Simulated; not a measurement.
Consider FePt (space group P4/mmm, No. 123; ferromagnetic).

```
FePt
1.0
    2.73006     0.00000     0.00000
    0.00000     2.73006     0.00000
    0.00000     0.00000     3.76390
Fe Pt
1 1
Direct
  0.50000   0.50000   0.50000
  0.00000   0.00000   0.00000
```

Computed with PBE, spin-orbit coupling left out.

For the base:

```
Quantity                               Value
-----------------------------  -------------
Magnetic state                 ferromagnetic
Largest site moment                  2.99 μB
Shortest interatomic distance        2.696 Å
```

It is then changed as follows: the moments start antiparallel in the pattern ↑↓ in a 4-atom cell (cell doubled with q = (1/2, 1/2, 1/2) in the reciprocal basis of the base), and the cell is relaxed again.

Starting cell:

```
FePt
1.0
   -2.73006    -2.73006     0.00000
   -2.73006     2.73006     0.00000
    2.73006     0.00000    -3.76390
Fe Pt
2 2
Direct
  0.25000   0.75000   0.50000
  0.75000   0.25000   0.50000
  0.00000   0.00000   0.00000
  0.50000   0.50000   0.00000
```

Signs of the starting moments, in the order of the atoms: + − 0 0.

Q: How does this affect the magnetic state?

A: The magnetic state becomes antiferromagnetic (moments cancel) (base: ferromagnetic).

Q: How does this affect the largest site moment?

A: The largest site moment hardly moves (2.99 μB against 2.98 μB).

Q: What does the calculation give for the shortest interatomic distance after the change?

A: The shortest interatomic distance falls by 0.015 Å, from 2.696 Å to 2.681 Å.

Q: What happens to the energy relative to the base?

A: The energy grows by 0.03 eV/atom (to 0.01 eV only: unlike meshes or grids).

The magnetic state is the one reached from the starting moments; the real material's order can differ, and small cells can't hold many antiferromagnetic ones. Whether these cells are dynamically stable was not tested.
